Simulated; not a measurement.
# Li2S: response to strain

The reference is Li2S in the anti-fluorite structure (space group Fm-3m, No. 225; a = 5.655 Å). Axes: x, y, z lie along the cube axes.

Strains are applied to the cell and any free atomic positions relax; under biaxial strain the out-of-plane vector relaxes too.

Method: PBEsol, no spin-orbit coupling.

Notes on the quantities. pressure: mean of the normal stresses, compression positive; energy relative to the base: free energy F.

```tsv
variant	smallest direct gap	pressure	band gap	ratio −ε⊥/ε∥	energy relative to the base
base	4.21 eV	0.00 GPa	3.20 eV	–	0 meV/atom
biaxial strain −2.08 %, plane normal [111], relaxed out of plane	4.30 eV	1.49 GPa	3.13 eV	0.45	+4.2 meV/atom
biaxial strain −1.67 %, plane normal [111], relaxed out of plane	4.29 eV	1.18 GPa	3.15 eV	0.45	+2.7 meV/atom
biaxial strain −0.83 %, plane normal [111], relaxed out of plane	4.26 eV	0.57 GPa	3.18 eV	0.45	+0.7 meV/atom
biaxial strain −0.42 %, plane normal [111], relaxed out of plane	4.24 eV	0.28 GPa	3.19 eV	–	+0.2 meV/atom
biaxial strain +0.83 %, plane normal [111], relaxed out of plane	4.11 eV	-0.53 GPa	3.18 eV	0.43	+0.6 meV/atom
biaxial strain +1.25 %, plane normal [111], relaxed out of plane	4.06 eV	-0.78 GPa	3.17 eV	0.43	+1.4 meV/atom
biaxial strain +1.67 %, plane normal [111], relaxed out of plane	4.01 eV	-1.02 GPa	3.16 eV	0.43	+2.5 meV/atom
biaxial strain +2.08 %, plane normal [111], relaxed out of plane	3.96 eV	-1.25 GPa	3.16 eV	0.43	+3.8 meV/atom
biaxial strain +2.50 %, plane normal [111], relaxed out of plane	3.91 eV	-1.47 GPa	3.15 eV	0.43	+5.4 meV/atom
```

Whether these cells are dynamically stable was not tested.
